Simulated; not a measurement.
Band offsets of GaN less AlN at a (001) junction, both in the zinc blende type (AlN and GaN held in this type, which need not be the stable form) on the lattice of SiC, plain interfaces, from a 6/6 superlattice relaxed at PBE. Every level ran on that geometry; hybrids on coarser meshes.

Values marked by level come from PBE (plane waves to 420 eV, PAW); r2SCAN (plane waves to 500 eV, PAW); HSE06 (plane waves to 420 eV, PAW); HSE06 with spin-orbit coupling (plane waves to 420 eV, PAW). Geometries and values that name no level are of the first. Values not marked SOC have no spin–orbit coupling; PBE gaps are too small against experiment. Its k-point mesh 8×8×1, Fermi–Dirac width 0.01 eV. HSE06 ran on meshes of its own (6×6×5, 6×6×4, 6×6×1); its edges and gaps are taken over the mesh and over extra points off it, mostly where PBE has its edges.

```
level                     valence offset (eV)  conduction offset (eV)  alignment
------------------------  -------------------  ----------------------  ---------
PBE                                     +0.90                   -0.74     type I
r2SCAN                                  +0.96                   -0.88     type I
HSE06 edges, PBE line-up                  ___                     ___        ___
HSE06                                     ___                     ___          –
HSE06+SOC                                 ___                     ___        ___
```

Q: Complete the blanks.

A: 
- HSE06 edges, PBE line-up, valence offset (eV): +1.00
- HSE06 edges, PBE line-up, conduction offset (eV): -0.61
- HSE06 edges, PBE line-up, alignment: type I
- HSE06, valence offset (eV): +0.96
- HSE06, conduction offset (eV): -0.66
- HSE06+SOC, valence offset (eV): +0.96
- HSE06+SOC, conduction offset (eV): -0.66
- HSE06+SOC, alignment: type I

Against the last row, PBE's valence offset differs by -0.06 eV and its conduction offset by -0.08 eV (PBE less that row).
